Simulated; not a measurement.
Consider WC (space group P-6m2, No. 187).

```
CELL_PARAMETERS angstrom
      2.89847     0.00000     0.00000
     -1.44923     2.51015     0.00000
      0.00000     0.00000     2.82773
ATOMIC_POSITIONS crystal
  W  0.00000 0.00000 0.00000
  C  0.66667 0.33333 0.50000
```

The other end (x = 1) is PbW (space group P-6m2, No. 187): 19.49 Å³/atom, gap zero; this end is a hypothetical compound in the parent's structure.

Level of theory: DFT with PBEsol, PAW potentials and a 420 eV plane-wave cutoff, scalar-relativistic without spin-orbit coupling.

Modification: Pb replaces 75.0 % of the C, ordered in a cell of 8 atoms (starting symmetry Imm2) and fully relaxed.

Tabulated Pauling electronegativity and covalent radius: C 2.55, 0.76 Å; Pb 2.33, 1.46 Å.

Starting cell:

```
Pb3W4C
1.0
   -3.43932     0.00000     0.00000
    0.00000    -5.95708     0.00000
    1.71966     2.97854     6.71076
W Pb C
4 3 1
Direct
  0.00000   0.00000   0.00000
  0.50000   0.50000   0.00000
  0.75000   0.75000   0.50000
  0.25000   0.25000   0.50000
  0.62500   0.95833   0.25000
  0.12500   0.45833   0.25000
  0.37500   0.70833   0.75000
  0.87500   0.20833   0.75000
```

Task: Estimate the effect on the mixing energy and deviation of the volume from the linear.

Result: The mixing energy amounts to -0.08 eV/atom (to 0.01 eV only: unlike meshes or grids); the deviation of the volume from the linear (Vegard-type) interpolation amounts to +9.4 %.

The k-mesh was thinned below the usual density for a cell of low symmetry. Each x is one ordered arrangement in a small cell, which overstates ordering effects compared with a random alloy. Each relaxation kept the symmetry of its starting cell; stability was not tested. All runs were without spin polarisation. Both PbW and Pb3W4C changed shape markedly on relaxing. In Pb3W4C the atoms rearranged, with W–W contacts as short as 2.50 Å, so both results include this rebuilding and don't describe a solid solution that keeps the WC structure. The negative mixing energy is relative to WC and the hypothetical PbW, and doesn't show that Pb3W4C is stable.
